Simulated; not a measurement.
A structure of Mg-slab on MoSe2 (a run towards one local minimum of the spacing) (MoSe2 trigonal-prismatic (1H); layers strained to one cell) off equilibrium:

```yaml
crystal:
  lattice:
    - [5.68508, 0.00000, 0.00000]
    - [-2.84254, 4.92342, 0.00000]
    - [0.00000, 0.00000, 31.92000]
  atoms:
    - { symbol: Se, position: [0.33333, 0.00000, 0.28195] }
    - { symbol: Se, position: [0.66667, 0.66667, 0.28195] }
    - { symbol: Se, position: [0.00000, 0.33333, 0.28195] }
    - { symbol: Mo, position: [0.33333, 0.33333, 0.33427] }
    - { symbol: Mo, position: [0.66667, 0.00000, 0.33427] }
    - { symbol: Mo, position: [0.00000, 0.66667, 0.33427] }
    - { symbol: Se, position: [0.33333, 0.00000, 0.38659] }
    - { symbol: Se, position: [0.66667, 0.66667, 0.38659] }
    - { symbol: Se, position: [0.00000, 0.33333, 0.38659] }
    - { symbol: Mg, position: [0.66667, 0.66667, 0.47744] }
    - { symbol: Mg, position: [0.00000, 0.33333, 0.47744] }
    - { symbol: Mg, position: [0.33333, 0.00000, 0.47744] }
    - { symbol: Mg, position: [0.66667, 0.00000, 0.55764] }
    - { symbol: Mg, position: [0.00000, 0.66667, 0.55764] }
    - { symbol: Mg, position: [0.33333, 0.33333, 0.55764] }
    - { symbol: Mg, position: [0.66667, 0.66667, 0.63784] }
    - { symbol: Mg, position: [0.00000, 0.33333, 0.63784] }
    - { symbol: Mg, position: [0.33333, 0.00000, 0.63784] }
    - { symbol: Mg, position: [0.66667, 0.00000, 0.71805] }
    - { symbol: Mg, position: [0.00000, 0.66667, 0.71805] }
    - { symbol: Mg, position: [0.33333, 0.33333, 0.71805] }
```

Calculation: PBE+D3(BJ) (plane waves to 420 eV, PAW). Spin–orbit coupling is left out; the runs are not spin-polarised. Its k-point mesh 9×9×1, Fermi–Dirac width 0.05 eV. A dipole correction is on.

Problem. What forces act on the atoms (eV/Å, in the order given)?

Solution. 
```json
[
 {"atom": "Se1", "Fx": "0.000", "Fy": "0.000", "Fz": "-0.098"},
 {"atom": "Se2", "Fx": "0.000", "Fy": "0.000", "Fz": "-0.098"},
 {"atom": "Se3", "Fx": "0.000", "Fy": "0.000", "Fz": "-0.098"},
 {"atom": "Mo4", "Fx": "0.000", "Fy": "0.000", "Fz": "-0.127"},
 {"atom": "Mo5", "Fx": "0.000", "Fy": "0.000", "Fz": "-0.127"},
 {"atom": "Mo6", "Fx": "0.000", "Fy": "0.000", "Fz": "-0.127"},
 {"atom": "Se7", "Fx": "0.000", "Fy": "0.000", "Fz": "0.413"},
 {"atom": "Se8", "Fx": "0.000", "Fy": "0.000", "Fz": "0.413"},
 {"atom": "Se9", "Fx": "0.000", "Fy": "0.000", "Fz": "0.413"},
 {"atom": "Mg10", "Fx": "0.000", "Fy": "0.000", "Fz": "-0.107"},
 {"atom": "Mg11", "Fx": "0.000", "Fy": "0.000", "Fz": "-0.107"},
 {"atom": "Mg12", "Fx": "0.000", "Fy": "0.000", "Fz": "-0.107"},
 {"atom": "Mg13", "Fx": "0.000", "Fy": "0.000", "Fz": "-0.012"},
 {"atom": "Mg14", "Fx": "0.000", "Fy": "0.000", "Fz": "-0.012"},
 {"atom": "Mg15", "Fx": "0.000", "Fy": "0.000", "Fz": "-0.012"},
 {"atom": "Mg16", "Fx": "0.000", "Fy": "0.000", "Fz": "-0.051"},
 {"atom": "Mg17", "Fx": "0.000", "Fy": "0.000", "Fz": "-0.051"},
 {"atom": "Mg18", "Fx": "0.000", "Fy": "0.000", "Fz": "-0.051"},
 {"atom": "Mg19", "Fx": "0.000", "Fy": "0.000", "Fz": "-0.018"},
 {"atom": "Mg20", "Fx": "0.000", "Fy": "0.000", "Fz": "-0.018"},
 {"atom": "Mg21", "Fx": "0.000", "Fy": "0.000", "Fz": "-0.018"}
]
```
